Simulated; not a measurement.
System: InGaP2 (R3m, No. 160; start mp-1223642). Method: PBE0 form with 20 % exact exchange (PAW).

Numerical settings: plane-wave cutoff 460 eV, 8×8×8 k mesh, Fermi–Dirac smearing 0.01 eV, scalar-relativistic PAW data made under PBE.

Cell (relaxed with PBEsol):

```yaml
crystal:
  lattice:
    - [1.99944, 1.15438, 6.56147]
    - [-1.99944, 1.15438, 6.56147]
    - [0.00000, -2.30876, 6.56147]
  atoms:
    - { symbol: In, position: [0.49929, 0.49929, 0.49929] }
    - { symbol: Ga, position: [0.99994, 0.99994, 0.99994] }
    - { symbol: P, position: [0.88064, 0.88064, 0.88064] }
    - { symbol: P, position: [0.37014, 0.37014, 0.37014] }
```

Give the computed band gap.


band gap: 1.85 eV (on the SCF k mesh)

Note: cell and atoms aren't relaxed at this level (largest force 0.03 eV/Å, pressure 1.2 GPa).

Spin–orbit coupling is not included.

Computed values are for the static lattice.

A start named mp-… is a Materials Project structure, which can be a computed phase never made.

The program is a quantum-chemistry and plane-wave code.
